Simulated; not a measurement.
## Pressure series in Na3Sb

The reference is Na3Sb (space group P6_3/mmc, No. 194; a = 5.312 Å, c = 9.453 Å).

Cell and atoms are relaxed at each pressure.

Computed with an electronic-structure code, PBEsol, PAW, cutoff 420 eV, without spin-orbit coupling.

```tsv
variant	electron mass	band gap	shortest interatomic distance	width of the top valence band
base	0.076 mₑ along c, 0.061 mₑ across (at Γ)	0.43 eV	3.067 Å	0.92 eV
pressure −1 GPa	0.067 mₑ along c, 0.046 mₑ across (at Γ)	(withheld)	3.122 Å	0.88 eV
pressure 0.3 GPa	0.078 mₑ along c, 0.065 mₑ across (at Γ)	0.46 eV	3.053 Å	0.93 eV
pressure 0.7 GPa	0.080 mₑ along c, 0.070 mₑ across (at Γ)	0.51 eV	3.036 Å	0.95 eV
pressure 1.5 GPa	0.085 mₑ along c, 0.078 mₑ across (at Γ)	0.59 eV	3.005 Å	0.97 eV
pressure 3 GPa	(withheld)	0.73 eV	2.956 Å	1.01 eV
pressure 5 GPa	0.097 mₑ along c, 0.10 mₑ across (at Γ)	0.90 eV	2.905 Å	1.05 eV
pressure 7.5 GPa	0.10 mₑ along c, 0.12 mₑ across (at Γ)	1.07 eV	2.853 Å	1.09 eV
pressure 10 GPa	0.11 mₑ along c, 0.13 mₑ across (at Γ)	1.22 eV	2.807 Å	1.12 eV
```

Problem. Complete the table.

Solution. 
- pressure −1 GPa, band gap: 0.30 eV
- pressure 3 GPa, electron mass: 0.091 mₑ (at Γ)

With Sb present, leaving out spin-orbit coupling can change the band edges. Load acts through the strain it causes; cell and atoms are relaxed under it. Masses are band curvatures over ±0.01 Å⁻¹ around the edge. No phonon test of stability was made. No other phases were tried under pressure.
